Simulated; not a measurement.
Pressure series in Cs2NaBiF6

Base system: Cs2NaBiF6 (space group Fm-3m, No. 225; a = 9.154 Å).

Cell and atoms are relaxed at each pressure.

All numbers come from an electronic-structure code, PBEsol, PAW, cutoff 420 eV, without spin-orbit coupling.

Notes on the quantities. enthalpy: H = E + PV relative to the base's energy.

```csv
change,enthalpy,shortest interatomic distance,band gap,smallest direct gap
base,–,2.261 Å,4.96 eV,5.16 eV
pressure −2 GPa,-0.25 eV/atom,2.277 Å,4.92 eV,5.05 eV
pressure −1 GPa,-0.12 eV/atom,2.268 Å,4.95 eV,5.11 eV
pressure 0.3 GPa,+0.04 eV/atom,2.259 Å,4.96 eV,5.17 eV
pressure 0.7 GPa,+0.08 eV/atom,2.256 Å,4.96 eV,5.19 eV
pressure 1.5 GPa,+0.18 eV/atom,2.250 Å,4.95 eV,5.22 eV
pressure 3 GPa,+0.35 eV/atom,2.227 Å,4.94 eV,5.27 eV
pressure 5 GPa,+0.56 eV/atom,2.184 Å,4.92 eV,…
pressure 7.5 GPa,+0.83 eV/atom,2.142 Å,4.89 eV,5.37 eV
pressure 10 GPa,+1.08 eV/atom,2.107 Å,…,5.41 eV
```

### Question
Fill in the withheld entries from the trend.

### Answer

- pressure 5 GPa, smallest direct gap: 5.32 eV
- pressure 10 GPa, band gap: 4.87 eV

With Bi present, leaving out spin-orbit coupling can change the band edges. Load acts through the strain it causes; cell and atoms are relaxed under it. Stability against distortions was not tested. No other phases were tried under pressure.
